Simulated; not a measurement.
Take C in the diamond structure (space group Fd-3m, No. 227; a = 3.5716 Å) as the base.

(Cell as relaxed with PBE.)

Levels (PAW, earlier PAW set): PBE (420 eV, no spin-orbit coupling); r2SCAN (500 eV, no SOC).

Each level relaxes its own structure.

| base | PBE | r2SCAN |
|---|---|---|
| volume per atom | 5.70 Å³ | 5.64 Å³ |
| lattice parameter a | 3.572 Å | 3.560 Å |
| band gap | 4.13 eV | 4.36 eV |

Perturbation: every C is replaced by S, then cell and atoms are relaxed.

```csv
quantity,PBE,r2SCAN
volume per atom,24.27 Å³,___
band gap,zero,___
```

### Question
Predict the r2SCAN column.

### Answer

- volume per atom, r2SCAN: 23.87 Å³
- band gap, r2SCAN: zero

PBE's volume per atom lies 0.40 Å³ above r2SCAN's (1.7 %); the two agree on the band gap. Neither level is exact; r2SCAN is the comparison here, not a measurement.

Whether these cells are dynamically stable was not tested. As relaxed here, S is a hypothetical phase, not in the database extracts checked.
